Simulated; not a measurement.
# Stackings of AlN-ML on WSSe

Shifts are of the upper layer in fractions of its own cell; each row is held in its registry by symmetry or ends near it. The vacuum step is the top level less the bottom one. Sheets (WSSe trigonal-prismatic (1H); the planes next to the gap being Se below and Al/N above; AlN-ML a predicted or substrate-bound sheet, here free; layers strained to one cell).

Values marked by level come from PBE+D3(BJ) (plane waves to 420 eV, PAW); PBE (plane waves to 420 eV, PAW); r2SCAN (plane waves to 500 eV, PAW). Geometries and values that name no level are of the first. Spin–orbit coupling is left out; with elements this heavy it can move edges by tenths of an eV. A dipole correction is on.

```
registry and contact                                                      space group  spacing (Å)  energy over the lowest (meV/Å²)  vacuum step (eV)  PBE gap (eV)
------------------------------------------------------------------------  -----------  -----------  -------------------------------  ----------------  ------------
antiparallel, no shift; facing Al atop Se                                        P3m1         2.98                              0.0             -0.25          1.81
antiparallel, shifted by (1/3,2/3); facing N atop Se                             P3m1         3.60                             14.8             -0.82          1.78
antiparallel, shifted by (2/3,1/3); facing atoms over hollows or bridges         P3m1         3.16                              8.0             -0.81          1.75
parallel, shifted by (2/3,1/3); facing atoms over hollows or bridges             P3m1            ?                                ?             -0.73          1.82
```

### Question
What belongs in the gaps?

### Answer

- parallel, shifted by (2/3,1/3); facing atoms over hollows or bridges, energy over the lowest (meV/Å²): 6.2
- parallel, shifted by (2/3,1/3); facing atoms over hollows or bridges, spacing (Å): 3.12
